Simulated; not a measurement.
Si (diamond structure, lowered to I4_1/amd by the stress; not the β-tin phase), HSE06, rigid bands run with an electronic-structure code: Condition of this run: biaxial stress in (001) of 3.6 GPa (compression positive) (the target of the relaxation). band gap 0.88 eV, N_c = 1.91e19 cm⁻³ and N_v = 1.66e19 cm⁻³ at 300 K, conductivity masses along z (a = (0.00, 2.66, 2.76) Å; b = (2.66, 0.00, 2.76) Å; c = (2.66, 2.66, 0.00) Å) of 0.205 mₑ (electrons) and 0.296 mₑ (holes). Take k_BT = 0.02585 eV.

Question: A film of it is 8 nm thick, with its normal along the direction named. Estimate the confinement energies in an infinite well.

Answer: ħ²π²/(2m t²) = 0.376 eV·nm²/(m/mₑ × t²) gives 28.7 meV for electrons and 19.8 meV for holes, so the gap would widen to about 0.93 eV. Finite barriers and nonparabolic bands lower this, and with several valleys or bands the heaviest mass along the normal sets the lowest level, not this average.

Question: Find the intrinsic carrier density and the intrinsic Fermi level.

Answer: n_i = √(N_c N_v) exp(−E_g/2k_BT) = 1.78e19 × exp(−17.02) = 7.2e11 cm⁻³. The level lies (k_BT/2) ln(N_v/N_c) = -2 meV from mid-gap (positive towards the conduction band). Each 0.1 eV added to the gap lowers n_i by a factor of 6.9.

Question: What built-in voltage has an abrupt junction with N_A = 1e16 and N_D = 1e17 cm⁻³, all dopants ionised?

Answer: V_bi = E_g/e − (k_BT/e) ln(N_c N_v/(N_A N_D)) = 0.88 − 0.02585 × 12.67 = 0.55 V. It follows the computed gap one for one.

Rigid, parabolic bands with the computed gap; masses take one relaxation time for all states. Spin-orbit coupling is left out; where it splits the top of the valence band, N_v and the p-type Seebeck coefficient come out somewhat high without it. Geometry: cell and atoms relaxed with PBEsol.
